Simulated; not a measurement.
A geometry from early in the relaxation of a constructed model of the (111) surface of fcc Pd, a layer of Pt in place of the second plane (bottom of the slab: a bare face, its two planes held).

```
CELL_PARAMETERS angstrom
      2.78861     0.00000     0.00000
     -1.39431     2.41501     0.00000
      0.00000     0.00000    27.50000
ATOMIC_POSITIONS crystal
  Pd 0.33333 0.66666 0.29366
  Pd 0.66667 0.33333 0.37646
  Pd 0.00000 0.00000 0.45879
  Pd 0.33333 0.66666 0.54126
  Pt 0.66667 0.33333 0.62523
  Pd 0.00000 0.00000 0.71010
```

Model: 6-atom slab, 11.3 Å thick at the start, 15x15x1 mesh, Fermi-Dirac 0.1 eV, dipole correction, one frame; held to the start's symmetry, so lower structures may exist; no spin, no spin-orbit, no U.

Problem. Which of the free atoms feel forces over three tenths of the largest with PBE, and what are they? Held atoms (counted from 1): 1, 2.

Solution. 

```csv
atom,Fx (eV/Å),Fy,Fz
Pd6,0.00,0.00,-0.17
Pd4,0.00,0.00,0.12
Pt5,0.00,0.00,0.06
```
